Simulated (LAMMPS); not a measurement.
LAMMPS 22 Jul 2025, classical MD, EAM (NiAlH_jea.eam.alloy): NiAl, 11664 atoms.

```json
{
  "task": "MD, nve",
  "potential": "EAM, NiAlH_jea.eam.alloy",
  "copies_of_the_repeat_unit": "18×18×18",
  "shape (slab and sphere leave vacuum in the box)": "bulk",
  "steps": "2000",
  "timestep": "2 fs",
  "thermo": "50",
  "newton": "on (default)",
  "atom_modify sort (bins of 2 Å where set)": "1000 (default)",
  "comm_style": "brick (default)",
  "box": "52.0 × 52.0 × 52.0 Å",
  "start": "generated B2 lattice, warmed in an untimed run"
}
```

All runs start from one configuration, warmed at this fixed volume for 1000 steps under a thermostat at 900 K. The run at a skin of 2 Å has a mean temperature of 909 K and a mean pressure of 2.2 GPa.

Each setting ran once; only counts and results are compared.

With neigh_modify every 1 delay 0 check yes, skins of 0.1, 0.3, 0.5, 1, 1.5, 2, 3 Å were run. Further schedules:
- skin 1 Å, every 1 delay 10 check yes
- skin 1 Å, every 20 delay 0 check no
- skin 0.3 Å, every 10 delay 0 check yes
- skin 0.3 Å, every 100 delay 0 check no
- skin 1 Å, every 10 delay 0 check yes
- skin 1 Å, every 100 delay 0 check no
- skin 2 Å, every 100 delay 0 check no

A schedule rebuilds too seldom if it rebuilds less often than the check at every step does at that skin, or fails.

Name the settings that rebuild less often than the motion of the atoms asks.

With the check at every step the rebuilds are 1287 at 0.1 Å, 545 at 0.3 Å, 347 at 0.5 Å, 172 at 1 Å, 98 at 1.5 Å, 39 at 2 Å, 0 at 3 Å. Too seldom: skin 1 Å, every 20 delay 0 check no; skin 0.3 Å, every 10 delay 0 check yes; skin 0.3 Å, every 100 delay 0 check no; skin 1 Å, every 10 delay 0 check yes; skin 1 Å, every 100 delay 0 check no; skin 2 Å, every 100 delay 0 check no.

```
setting                                 rebuilds  dangerous builds  list entries an atom  change of the total energy (meV/atom)
--------------------------------------  --------  ----------------  --------------------  -------------------------------------
skin 0.1 Å, every 1 delay 0 check yes       1287                 —                  30.3                            under 0.001
skin 0.3 Å, every 1 delay 0 check yes        545                 —                  31.8                            under 0.001
skin 0.5 Å, every 1 delay 0 check yes        347                 —                  34.8                            under 0.001
skin 1 Å, every 1 delay 0 check yes          172                 —                  54.1                            under 0.001
skin 1.5 Å, every 1 delay 0 check yes         98                 —                  64.3                            under 0.001
skin 2 Å, every 1 delay 0 check yes           39                 —                  80.7                            under 0.001
skin 3 Å, every 1 delay 0 check yes            0                 —                   114                            under 0.001
skin 1 Å, every 1 delay 10 check yes         172                12                  54.1                            under 0.001
skin 1 Å, every 20 delay 0 check no          100       not counted                  54.1                            under 0.001
skin 0.3 Å, every 10 delay 0 check yes       200               200                  31.8                                −0.0040
skin 0.3 Å, every 100 delay 0 check no        20       not counted                  31.8                                  −0.53
skin 1 Å, every 10 delay 0 check yes         104                 9                  54.1                            under 0.001
skin 1 Å, every 100 delay 0 check no          20       not counted                  54.1                            under 0.001
skin 2 Å, every 100 delay 0 check no          20       not counted                  80.7                            under 0.001
```

A dangerous build is one made at the first step that the schedule allows: it may be late, but need not be. At a skin of 1 Å, a delay of 10 steps gives 12 of them, yet as many rebuilds as the check at every step. A dash marks runs checked at every step, where no rebuild can be late.

Where the energy changes as in the runs checked at every step, the late rebuilds cost nothing that shows in this run. List entries are as LAMMPS prints them (Ave neighs/atom).
